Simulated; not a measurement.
A 47-atom cell of Ru vacancy + Ti on the Ru site in hcp Ru, charge 0, off equilibrium (a step of a relaxation). Computed with PBE, PAW (plane waves to 420 eV). 4×4×4 shifted k-points, no spin polarisation. The relaxation began from host sites. No random moves were made, so the site's symmetry is held.

```
47
Lattice="8.164 0.000 0.000 0.000 9.427 0.000 0.000 0.000 8.586" Properties=species:S:1:pos:R:3 pbc="T T T"
Ti     0.000     3.143     3.220
Ru     1.361     0.786     3.220
Ru     1.361     3.928     1.073
Ru     0.000     1.571     5.366
Ru     0.000     3.143     7.513
Ru     1.361     0.786     7.513
Ru     1.361     3.928     5.366
Ru     0.000     6.284     1.073
Ru     0.000     7.856     3.220
Ru     1.361     5.500     3.220
Ru     1.361     8.641     1.073
Ru     0.000     6.284     5.366
Ru     0.000     7.856     7.513
Ru     1.361     5.500     7.513
Ru     1.361     8.641     5.366
Ru     2.721     1.571     1.073
Ru     2.721     3.143     3.220
Ru     4.082     0.786     3.220
Ru     4.082     3.928     1.073
Ru     2.721     1.571     5.366
Ru     2.721     3.143     7.513
Ru     4.082     0.786     7.513
Ru     4.082     3.928     5.366
Ru     2.721     6.284     1.073
Ru     2.721     7.856     3.220
Ru     4.082     5.500     3.220
Ru     4.082     8.641     1.073
Ru     2.721     6.284     5.366
Ru     2.721     7.856     7.513
Ru     4.082     5.500     7.513
Ru     4.082     8.641     5.366
Ru     5.443     1.571     1.073
Ru     5.443     3.143     3.220
Ru     6.803     0.786     3.220
Ru     6.803     3.928     1.073
Ru     5.443     1.571     5.366
Ru     5.443     3.143     7.513
Ru     6.803     0.786     7.513
Ru     6.803     3.928     5.366
Ru     5.443     6.284     1.073
Ru     5.443     7.856     3.220
Ru     6.803     5.500     3.220
Ru     6.803     8.641     1.073
Ru     5.443     6.284     5.366
Ru     5.443     7.856     7.513
Ru     6.803     5.500     7.513
Ru     6.803     8.641     5.366
```

Question: Which atoms (counted from 1) feel the largest forces, and how much energy is released by the end of this relaxation?

Answer: 
```
atom     Fx     Fy     Fz  size (eV/Å)
----  -----  -----  -----  -----------
Ti1    0.00  -0.33  -0.47         0.57
Ru4    0.00  -0.06   0.51         0.52
Ru5    0.00  -0.46  -0.17         0.49
Ru6   -0.41   0.24   0.08         0.48
Ru38   0.41   0.24   0.08         0.48
```
Relaxation lowers the energy by 0.12 eV.
